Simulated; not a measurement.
# MgTe (P6₃/mmc, No. 194, 4 atoms in the cell; start mp-1017510; a measured phase of this formula has another space group): smallest direct gap on the k points sampled by level of theory

No measured value is used here.

Unless a cell is named, each level is at its own relaxed cell (LDA 24.98 Å³/atom).

Put these levels in order of the smallest direct gap on the k points sampled that they give for MgTe (P6₃/mmc, No. 194, 4 atoms in the cell; start mp-1017510; a measured phase of this formula has another space group), smallest first: G0W0@HSE06, LDA, PBEsol+SOC.

PBEsol+SOC (1.72 eV), LDA (2.03 eV), G0W0@HSE06 (3.43 eV)

At these levels the smallest gap is indirect and lower: G0W0@HSE06 2.14, LDA 0.77, PBEsol+SOC 0.59 eV. Computed values are for a static lattice. Levels without +SOC have no spin–orbit coupling; where heavier elements are present it shifts gaps, mostly down, and can invert bands.  G0W0@HSE06: GW on a hybrid start was not checked against another program. Values are at the PBEsol cell; LDA at the level's own equilibrium cell. The program's density-functional and Hartree–Fock values are scalar-relativistic unless marked +SOC, with PAW data made under PBE.

A start named mp-… is a Materials Project structure, which need not be a measured phase.
